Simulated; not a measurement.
AlN: response to strain

Consider AlN in the wurtzite structure (space group P6_3mc, No. 186; a = 3.1302 Å, c = 5.0180 Å). Axes: x lies along a and z along c of the hexagonal cell.

Strains are applied to the cell and any free atomic positions relax.

All numbers come from PBE, PAW, 420 eV (without spin-orbit coupling).

| uniaxial strain ε_xx (%) | band gap (eV) |
|---|---|
| -3 | 4.33 |
| -1.8 | ? |
| -1.2 | 4.17 |
| -0.6 | 4.10 |
| 0 | 4.03 |

Problem. Fit E_g = E₀ + Dε (ε in %) to the rows shown and predict the withheld row.

Solution. Least squares on the printed values gives E₀ = 4.04 eV, D = -98.8 meV per % of strain (largest residual 0.01 eV); this predicts 4.22 eV, and the run gives 4.23 eV, in agreement.

Stability against distortions was not tested.
